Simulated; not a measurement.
Consider CeO₂ in the fluorite structure (space group Fm-3m, No. 225; a = 5.464 Å). Axes: x, y, z lie along the cube axes.

Method: PBE (plane waves to 420 eV, PAW, scalar-relativistic without spin-orbit coupling).

Before the change:

| Property | Result |
|---|---|
| Shortest interatomic distance | 2.366 Å |
| Band gap | 1.89 eV |

One thing is altered: a free-standing slab of 6 layers (18 atoms, 3 a layer) is cut normal to [111], with 15 Å of vacuum and the in-plane cell held at bulk.

**Question.** Estimate the effect on the shortest interatomic distance.

**Answer.** The shortest interatomic distance falls by 0.039 Å (2.366 Å → 2.327 Å).

**Question.** What happens to the band gap?

**Answer.** The band gap decreases by 0.04 eV, from 1.89 eV to 1.85 eV.

**Question.** Estimate the effect on the excess energy per area of both faces.

**Answer.** The excess energy per area of both faces (slab less bulk energy over the cell's area: twice a surface energy) is 1.35 J/m².

**Question.** Estimate the effect on the gap character.

**Answer.** The gap character comes out as indirect, k = (0, 0.300, 0) in the run's primitive reciprocal basis → M.

Slab and bulk use different k-meshes, which limits the precision of the excess energy. Stability against distortions was not tested. Starting moments died away, wholly or in part, for the base; another magnetic solution may exist. The final runs are not spin-polarised. Labels are those of the standard path for the cell's own space group.

The program is a code for electronic structure.
